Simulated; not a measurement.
System: interstitial Cu in spinel MgAl2O4 (charge state +1). Computed with PBE, PAW (plane waves to 420 eV).

56-site cell at the relaxed PBE lattice, the Γ point alone, smearing 0.01 eV, spin-restricted, no finite-size correction. No zero-point or tunnelling terms. The charge state is imposed; whether it is stable for some Fermi level was not computed. Sites that were not tried may lie lower.

Barriers: single points on a 2×2×2 k-point mesh shifted by half a step at the bands' geometries.

The step: several atoms move together, Cu the farthest. Atoms about the jump, Cartesian Å from the middle of the jump, before and after:

| atom | x0 | y0 | z0 | x1 | y1 | z1 |
|---|---|---|---|---|---|---|
| Cu1 | 0.00 | 1.03 | 0.25 | 0.00 | -1.03 | -0.25 |
| O2 | -0.67 | -1.12 | 1.12 | -1.06 | -1.17 | 1.22 |
| O3 | -1.06 | 1.17 | -1.22 | -0.67 | 1.12 | -1.12 |
| O4 | 1.42 | -0.83 | -0.92 | 1.47 | -0.88 | -1.31 |
| O5 | 1.47 | 0.88 | 1.31 | 1.42 | 0.83 | 0.92 |
| Mg6 | -2.05 | -0.14 | 0.05 | -2.05 | 0.14 | -0.05 |
| Al7 | 1.33 | -1.05 | 1.08 | 1.58 | -1.03 | 1.34 |
| Al8 | 1.58 | 1.03 | -1.34 | 1.33 | 1.05 | -1.08 |
| Mg9 | 0.25 | -2.00 | -2.02 | 0.19 | -2.19 | -2.30 |
| Mg10 | 0.19 | 2.19 | 2.30 | 0.25 | 2.00 | 2.02 |
| Al11 | -0.76 | -3.06 | 1.01 | -0.83 | -3.10 | 1.08 |
| Al12 | -0.85 | 1.00 | -3.08 | -0.79 | 1.04 | -3.07 |
| Al13 | -0.79 | -1.04 | 3.07 | -0.85 | -1.00 | 3.08 |
| Al14 | -0.83 | 3.10 | -1.08 | -0.76 | 3.06 | -1.01 |
| O15 | -2.97 | -1.19 | -1.18 | -2.94 | -1.16 | -1.16 |
| O16 | 1.17 | -2.95 | 1.11 | 1.16 | -2.88 | 1.18 |
| O17 | 1.14 | -1.18 | 2.98 | 1.13 | -1.12 | 3.06 |
| O18 | 1.13 | 1.12 | -3.06 | 1.14 | 1.18 | -2.98 |
| O19 | -2.94 | 1.16 | 1.16 | -2.97 | 1.19 | 1.18 |
| O20 | 1.16 | 2.88 | -1.18 | 1.17 | 2.95 | -1.11 |
| O21 | -0.87 | -3.17 | -0.92 | -0.87 | -3.17 | -0.91 |
| O22 | -0.91 | -0.92 | -3.18 | -0.92 | -0.89 | -3.18 |
| O23 | -0.92 | 0.89 | 3.18 | -0.91 | 0.92 | 3.18 |
| O24 | -0.87 | 3.17 | 0.91 | -0.87 | 3.17 | 0.92 |

**Question.** Predict the transition state.

**Answer.** 
| atom | x | y | z |
|---|---|---|---|
| Cu1 | -0.08 | 0.00 | -0.01 |
| O2 | -0.98 | -1.16 | 1.17 |
| O3 | -0.97 | 1.18 | -1.17 |
| O4 | 1.51 | -0.92 | -0.93 |
| O5 | 1.51 | 0.94 | 0.92 |
| Mg6 | -2.30 | 0.01 | -0.01 |
| Al7 | 1.60 | -1.11 | 1.12 |
| Al8 | 1.59 | 1.14 | -1.12 |
| Mg9 | 0.25 | -2.03 | -2.05 |
| Mg10 | 0.25 | 2.05 | 2.04 |
| Al11 | -0.80 | -3.04 | 1.01 |
| Al12 | -0.80 | 1.02 | -3.06 |
| Al13 | -0.80 | -1.00 | 3.05 |
| Al14 | -0.80 | 3.07 | -1.01 |
| O15 | -2.95 | -1.21 | -1.23 |
| O16 | 1.16 | -2.90 | 1.11 |
| O17 | 1.16 | -1.10 | 2.91 |
| O18 | 1.17 | 1.13 | -2.91 |
| O19 | -2.95 | 1.24 | 1.22 |
| O20 | 1.17 | 2.93 | -1.12 |
| O21 | -0.87 | -3.17 | -0.92 |
| O22 | -0.87 | -0.90 | -3.19 |
| O23 | -0.87 | 0.93 | 3.18 |
| O24 | -0.87 | 3.20 | 0.91 |
It lies 0.18 eV above the start and 0.18 eV above the end. The saddle point's order was not checked, and it lies on a symmetry element of the cell, where a band can be held.
